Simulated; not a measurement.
Take TiAl$_{3}$ (space group I4/mmm, No. 139; a = 3.8162 Å, c = 8.5513 Å) as the base.

Now apply this change: Cr replaces 50.0 % of the Ti, ordered in a cell of 8 atoms (starting symmetry P4/mmm) and fully relaxed.

The other end (x = 1) is Al3Cr (space group I4/mmm, No. 139; ferromagnetic; a model cell, its experimental status unchecked): 13.99 Å³/atom, gap zero; this end may not be an ambient phase.

Levels (PAW): PBEsol (420 eV, without spin-orbit coupling); r2SCAN (500 eV, no SOC).

The geometry is relaxed with PBEsol.

| Item | Value |
|---|---|
| PBEsol magnetic state | ferromagnetic |
| PBEsol pressure | 0.0 GPa |
| PBEsol largest site moment | 1.66 μB |

With r2SCAN at the same geometry, the magnetic state is still ferromagnetic; the pressure goes from zero to 2.3 GPa; the largest site moment goes up by 0.87 μB, from 1.66 μB to 2.53 μB.

Other magnetic orders, which the real material may have, were not ruled out. Single points use the geometry relaxed with PBEsol. Their cutoffs differ, which shifts pressures a little. Each cell is one ordered arrangement of few atoms, which overstates ordering effects compared with a random alloy. Whether these cells are dynamically stable was not tested. Spin-polarised in the final run: PBEsol TiAl6Cr, PBEsol Al3Cr and r2SCAN TiAl6Cr; the other runs are not.
